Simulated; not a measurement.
For cubic perovskite BaZrO3, PBEsol-D3(BJ) (plane waves, PAW) gives:

| Item | Result |
|---|---|
| equilibrium lattice constant a | 4.156 Å |
| bulk modulus B0 | 170 GPa |

Q: What does r²SCAN+SOC (PAW) give for the same quantities?

A: 
- lattice constant a: 4.205 Å (increases by 1.2 %)
- bulk modulus: 163 GPa (falls by 4.1 %)

For comparison: lattice constant a 4.191 Å (measured, temperature not stated, no zero-point or thermal correction; as tabulated in Evaestov et al. (2010), arXiv:1010.1170); bulk modulus 189 GPa (measured, temperature not stated, no zero-point or thermal correction; as tabulated in Sepliarsky et al. (2023), arXiv:2212.03924).

Changes are worked out from the printed values.

Unless a cell is named, each level is at its own relaxed cell (PBEsol-D3(BJ) 14.36, r²SCAN+SOC 14.87 Å³/atom).

The program's density-functional and Hartree–Fock values are scalar-relativistic unless marked +SOC, with PAW data made under PBE.
